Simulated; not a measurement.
TiPbO3 (P4mm), PBEsol with spin-orbit coupling, rigid bands: N_v = 2.30e19 cm⁻³ at 300 K and a hole conductivity mass of 0.439 mₑ along y (a = (3.86, 0.00, 0.00) Å; b = (0.00, 3.86, 0.00) Å; c = (0.00, 0.00, 4.27) Å).

Question: For 1e16 holes per cm³ at 300 K, place the Fermi level, estimate the Seebeck coefficient of a parabolic band with constant τ, and give mobility and conductivity for τ = 20 fs.

Answer: The level lies k_BT ln(N_v/p) = 0.200 eV above the valence-band maximum. S ≈ +(k_B/e)[ln(N_v/p) + 5/2] = 882 μV/K, against 877 μV/K from the full bands (mean over directions). μ = eτ/m = 80.1 cm²/(V·s) and σ = peμ = 0.128 S/cm. τ is assumed, not computed.

Band transport and this doping are assumed; polarons and phonon drag are left out.
